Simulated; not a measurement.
Response to strain in Na3Bi

The reference is Na3Bi (space group P6_3/mmc, No. 194; a = 5.414 Å, c = 9.634 Å). Axes: x lies along a and z along c of the hexagonal cell.

Strains are applied to the cell and any free atomic positions relax.

Computed with an electronic-structure code, PBEsol, PAW, cutoff 420 eV, no SOC.

Notes on the quantities. pressure: mean of the normal stresses, compression positive; energy relative to the base: free energy F.

```csv
case,pressure,energy relative to the base,volume per atom
base,0.0 GPa,0 meV/atom,30.57 Å³
uniaxial strain ε_xx = −4.22 %,0.9 GPa,+7.1 meV/atom,29.28 Å³
uniaxial strain ε_xx = +0.98 %,…,…,30.87 Å³
uniaxial strain ε_yy = +0.25 %,0.0 GPa,0.0 meV/atom,30.64 Å³
```

Task: Fill in the withheld entries from the trend.

Result: 
- uniaxial strain ε_xx = +0.98 %, pressure: -0.2 GPa
- uniaxial strain ε_xx = +0.98 %, energy relative to the base: +0.4 meV/atom

Whether these cells are dynamically stable was not tested.
